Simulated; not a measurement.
Consider CdO in the rock salt structure (space group Fm-3m, No. 225).

```yaml
crystal:
  lattice:
    - [0.00000, 2.35411, 2.35411]
    - [2.35411, 0.00000, 2.35411]
    - [2.35411, 2.35411, 0.00000]
  atoms:
    - { symbol: O, position: [0.00000, 0.00000, 0.00000] }
    - { symbol: Cd, position: [0.50000, 0.50000, 0.50000] }
```

Method: r2SCAN/PAW, no SOC, earlier PAW set.

For the base:

The density is 8.17 g/cm³.

One thing is altered: cell and atoms relaxed at a pressure of 50 GPa.

Problem. Estimate the effect on the density.

Solution. The density increases by 1.88 g/cm³, from 8.17 g/cm³ to 10.05 g/cm³.

Load acts through the strain it causes; cell and atoms are relaxed under it. Whether these cells are dynamically stable was not tested. Competing high-pressure phases were not computed.
